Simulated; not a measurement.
Response to strain in CsPbBr3

Base system: CsPbBr$_{3}$ in the cubic perovskite structure (space group Pm-3m, No. 221).

```xyz
5
Lattice="6.0028 0.0000 0.0000 0.0000 6.0028 0.0000 0.0000 0.0000 6.0028" Properties=species:S:1:pos:R:3 pbc="T T T"
Cs     0.0000     0.0000     0.0000
Pb     3.0014     3.0014     3.0014
Br     3.0014     0.0000     3.0014
Br     0.0000     3.0014     3.0014
Br     3.0014     3.0014     0.0000
```

Strains are applied to the cell and any free atomic positions relax.

All numbers come from PBE/PAW, no SOC.

Candidates:
(a) isotropic strain +2.40 %
(b) isotropic strain +0.60 %
(c) isotropic strain +1.20 %

Notes on the quantities. energy relative to the base: free energy F.

Order them by energy relative to the base, highest first.

(a) isotropic strain +2.40 % (+12 meV/atom), (c) isotropic strain +1.20 % (+3.1 meV/atom), (b) isotropic strain +0.60 % (+0.8 meV/atom)

Whether these cells are dynamically stable was not tested. Many cubic perovskites are stable only at high temperature; tilts and polar distortions were not tested. This is not the structure that CsPbBr3 has at room temperature and ambient pressure.
